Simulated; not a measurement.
The reference is LaOF (space group P4/nmm, No. 129; a = 4.040 Å, c = 5.778 Å; a cell from a computed database, its experimental status unchecked).

Levels (PAW): PBEsol (420 eV, no spin-orbit coupling); r2SCAN (500 eV, no SOC); HSE06 (420 eV, no SOC).

At the geometry relaxed with PBEsol, these levels gave the following band gaps, in shuffled order: (a) 5.11 eV, (b) 6.43 eV, (c) 4.61 eV.

Q: Match each gap to its level.

A: (a) r2SCAN; (b) HSE06; (c) PBEsol.

Single points use the geometry relaxed with PBEsol. The hybrid gap comes from the SCF mesh plus the semilocal run's edge points and a few special points and is an upper bound. Whether these cells are dynamically stable was not tested.
